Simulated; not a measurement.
Consider a 16-atom cell of (Ta,W)N started in the rock salt structure, site fractions Ta 0.500, W 0.500, short-range order 0.00 in the first shell of the mixed sites (0 is random, a negative value favours unlike neighbours), space group Fd-3m at the end, an ordered arrangement that its symmetry holds. Its start:

```
CELL_PARAMETERS angstrom
      0.00000     4.39498     4.39498
      4.39498     0.00000     4.39498
      4.39498     4.39498     0.00000
ATOMIC_POSITIONS crystal
  Ta 0.00000 0.00000 0.00000
  W  0.00000 0.00000 0.50000
  W  0.00000 0.50000 0.00000
  W  0.00000 0.50000 0.50000
  Ta 0.50000 0.00000 0.00000
  Ta 0.50000 0.00000 0.50000
  Ta 0.50000 0.50000 0.00000
  W  0.50000 0.50000 0.50000
  N  0.26208 0.24597 0.24597
  N  0.25403 0.23792 0.75403
  N  0.25403 0.75403 0.23792
  N  0.25403 0.75403 0.75403
  N  0.74597 0.24597 0.24597
  N  0.74597 0.24597 0.76208
  N  0.74597 0.76208 0.24597
  N  0.73792 0.75403 0.75403
```

The mixing enthalpy is taken against the end members in the rock salt type (which need not be the stable form of TaN and WN), relaxed in the same cell and mesh, with TaN and WN held in the symmetric form, which may not be a minimum.

Method: PBE (plane waves to 420 eV, PAW). Spin–orbit coupling is left out; the runs are not spin-polarised; with elements this heavy it can move edges by tenths of an eV. Its k-point mesh 5×5×5, Fermi–Dirac width 0.05 eV.

```json
[
 {"end member": "TaN", "weight": "0.500", "volume per atom (Å³)": "10.77"},
 {"end member": "WN", "weight": "0.500", "volume per atom (Å³)": "10.31"}
]
```

Problem. Predict the alloy's volume, bond lengths and mixing enthalpy.

Solution. 
```
Item                                                                                                    Value
----------------------------------------------------------  -------------------------------------------------
volume per atom                                                                                      10.54 Å³
N–Ta bonds                                                       2.196 Å on average, from 2.196 to 2.196 (24)
N–W bonds                                                        2.189 Å on average, from 2.189 to 2.189 (24)
mixing enthalpy per site of the mixed sublattice                                                        8 meV
departure of the mean lattice parameter from Vegard's line  under 0.15 %, inside the noise of the relaxations
```
